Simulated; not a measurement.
Start from a 16-atom supercell of NaBr in the rock salt structure (space group Fm-3m, No. 225; a = 6.036 Å) at its relaxed geometry.

Level of theory: Kohn–Sham DFT with the PBE functional, run with PAW and 420 eV plane waves, without spin-orbit coupling.

One neutral defect a cell, atoms relaxed at fixed cell.

One change was made to it. Results:

| quantity | base | after |
|---|---|---|
| largest displacement of a host atom from its site in the perfect cell | – | 0.09 Å |
| pressure | 0.0 GPa | 0.3 GPa |

Problem. Name the change that was made.
A. K on a Na site, symmetric start
B. H interstitial (started 2.13 Å from the nearest host atom)
C. Na interstitial (started 2.13 Å from the nearest host atom)

Solution. B, H interstitial (started 2.13 Å from the nearest host atom). For comparison, the pressure in the other runs: K on a Na site, symmetric start gives 1.0 GPa; Na interstitial (started 2.13 Å from the nearest host atom) gives 2.8 GPa.

Other magnetic orders, which the real material may have, were not ruled out. In so small a cell the defect repeats every few ångströms: this is an ordered compound, not a dilute defect. The mesh was chosen for an insulator and is coarse for the gapless case. Defects with a symmetric start kept the site's symmetry and may sit on a saddle; the others started slightly shaken. Starting moments died away, wholly or in part, for K on a Na site and Na interstitial (started 2.13 Å from the nearest host atom); another magnetic solution may exist.
